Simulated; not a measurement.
Results of HSE06-D3(BJ) (plane waves, PAW) for rock-salt ZnO (high-pressure phase).

Run with plane-wave cutoff 460 eV, 10×10×10 k mesh, Fermi–Dirac smearing 0.01 eV, scalar-relativistic PAW data made under PBE.

Properties against volume:

```tsv
V (Å³/atom)	P (GPa)	direct gap at Γ (eV)	smallest gap on the k mesh (eV)
9.005	12.06	4.728	3.207
9.242	5.83	4.456	3.044
9.479	0.40	4.200	2.888
9.741	-4.80	3.935	2.725
9.953	-8.48	3.732	2.598
```

The fundamental gap (2.88 eV at the equilibrium volume, on the SCF mesh) lies elsewhere than Γ–Γ.

Note: the relaxation could not lower the start's symmetry, so the cell can be a saddle point above a distorted one.
